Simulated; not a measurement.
Consider GaSb in the zinc blende structure (space group F-43m, No. 216; a = 6.132 Å).

The other end (x = 1) is ZnSb in the zinc blende structure (space group F-43m, No. 216; a hypothetical phase, not in the database extracts checked): 27.61 Å³/atom, gap zero; this end may not be an ambient phase.

All numbers come from an electronic-structure code, r2SCAN, PAW, cutoff 500 eV, spin-orbit coupling left out.

Base values:

* **Volume per atom**: 28.83 Å³

Now apply this change: Zn replaces 25.0 % of the Ga, ordered in a cell of 8 atoms (starting symmetry Amm2) and fully relaxed.

Starting cell:

```
CELL_PARAMETERS angstrom
      0.00000    -3.05535    -3.05535
     -6.11070     3.05535    -3.05535
      6.11070     3.05535    -3.05535
ATOMIC_POSITIONS crystal
  Sb 0.50000 0.62500 0.37500
  Sb 0.00000 0.62500 0.87500
  Sb 0.00000 0.12500 0.37500
  Sb 0.50000 0.12500 0.87500
  Ga 0.00000 0.00000 0.00000
  Ga 0.50000 0.00000 0.50000
  Zn 0.50000 0.50000 0.00000
  Ga 0.00000 0.50000 0.50000
```

Q: What happens to the mean first-shell distances and volume per atom?

A: The mean first-shell distances comes out as Ga–Sb 2.653 Å (end compound 2.655 Å), Zn–Sb 2.622 Å (end compound 2.617 Å); the volume per atom decreases by 0.35 Å³ to 28.48 Å³.

These are small ordered cells, not random alloys; other orderings at the same x differ. Spin-orbit coupling, missing from the scalar runs, can matter with Sb. No phonon test of stability was made. All final runs are without spin polarisation. An odd electron count without spin: ZnGa3Sb4 and ZnSb.
